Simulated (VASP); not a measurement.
## GaP: energy against volume

GaP (zinc blende, F-43m, 20.808 Å³/atom and stress up to 0.18 GPa in the relaxed cell, cube axes along x, y and z) under an equal strain ε along all three axes. PBE in VASP (plane waves, PAW), 480 eV, 10×10×10 Γ-centred mesh, Gaussian smearing 0.05 eV; ions are relaxed, or left where forces stay under 0.02 eV/Å, within the symmetry of each cell.

Here V stands for volume and E for E less E0.

| volume (Å³/atom) | E less E0 (meV/atom) | pressure (GPa) |
|---|---|---|
| 19.5845 | 21.06 | 5.54 |
| 19.8858 | 11.97 | 4.06 |
| 20.1902 | 5.52 | 2.67 |
| 20.4976 | 1.57 | 1.38 |
| 20.8082 | 0.00 | 0.18 |
| 21.1219 | 0.69 | -0.94 |
| 21.4387 | 3.52 | -1.98 |
| 21.7587 | 8.36 | -2.94 |
| 22.0818 | 15.13 | -3.83 |
| 22.7377 | ? | ? |

Fit E of the 9 rows that show it with the third-order Birch-Murnaghan form, a cubic in V^(-2/3). With u = V^(-2/3) - 0.132, the rows have u = 0.005634, 0.004240, 0.002867, 0.001515, 0.000183, -0.001129, -0.002421, -0.003695, -0.004949. Least squares gives E = -0.033 + 83.1·u + 642367·u² + 1318601·u³. Residuals (row less fit): -0.001, 0.002, 0.004, -0.002, -0.004, 0.000, 0.008, -0.004, 0.001; standard error 0.005 (degrees of freedom: 5). Its minimum lies at u = -0.000065, so V0 = (0.131935)^(-3/2) = 20.87. There d²E/du² = 1284000 and d³E/du³ = 7912000, so B0 = (4/9) × 20.87^(-7/3) × 1284000 × 0.160218 = 76.3 GPa (the last factor turns the table's units into GPa), and B0' = 4 + (2/3) × 0.131935 × (7912000)/1284000 = 4.5. B0' rests on the cubic coefficient alone and has a standard error of 0.1 from these residuals.

Problem. Predict the withheld E at V = 22.7377 from the fit, and compare with the calculation.

Solution. u = -0.007405, so E = -0.033 + 83.1 × (-0.007405) + 642367 × (-0.007405)² + 1318601 × (-0.007405)³ = 34.040 meV/atom. The calculation gives 33.99 meV/atom, 0.050 meV/atom below the prediction (0.1 % of the range of E in the table). The row lies outside the fitted rows, so this is an extrapolation. The scatter of the fitted rows lies at the last printed digit.

Other structures, which can take over under pressure, weren't tried. The same form fitted to the pressure column gives B0' = 4.5; series where the two differ by over 0.4 aren't shown. Rows are the converged runs of the series near zero and its far end, less any whose ions stayed unrelaxed beside relaxed ones; series whose fitted rows scatter by over a few per cent of the range, as at a crossing or softening among them, aren't shown in this form.
